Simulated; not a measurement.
Start of a relaxation of MgI2 on InSe (MgI2 octahedral (1T); layers strained to one cell):

```
CELL_PARAMETERS angstrom
      4.02908     0.00000     0.00000
     -2.01454     3.48929     0.00000
      0.00000     0.00000    29.88000
ATOMIC_POSITIONS crystal
  Se 0.66667 0.33333 0.30120
  In 0.33333 0.66667 0.34404
  In 0.33333 0.66667 0.43842
  Se 0.66667 0.33333 0.48126
  I  0.33333 0.66667 0.58501
  Mg 0.00000 0.00000 0.64190
  I  0.66667 0.33333 0.69880
```

The numbers are results of PBE+D3(BJ) (plane waves to 420 eV, PAW), not measurements. Spin–orbit coupling is left out. Its k-point mesh 9×9×1, Fermi–Dirac width 0.01 eV. A dipole correction is on.

Held fixed: the whole cell; free forces relaxed under 0.012 eV/Å.

What does it relax into, and how much energy is released?

The energy falls by 0.011 eV, and the end has space group P3m1, which the start had and the run cannot lower; the largest move of an atom within the cell is 0.126 Å (I7).

```
CELL_PARAMETERS angstrom
      4.02908     0.00000     0.00000
     -2.01454     3.48929     0.00000
      0.00000     0.00000    29.88000
ATOMIC_POSITIONS crystal
  Se 0.66667 0.33333 0.29841
  In 0.33333 0.66667 0.34171
  In 0.33333 0.66667 0.43521
  Se 0.66667 0.33333 0.47845
  I  0.33333 0.66667 0.58827
  Mg 0.00000 0.00000 0.64556
  I  0.66667 0.33333 0.70301
```
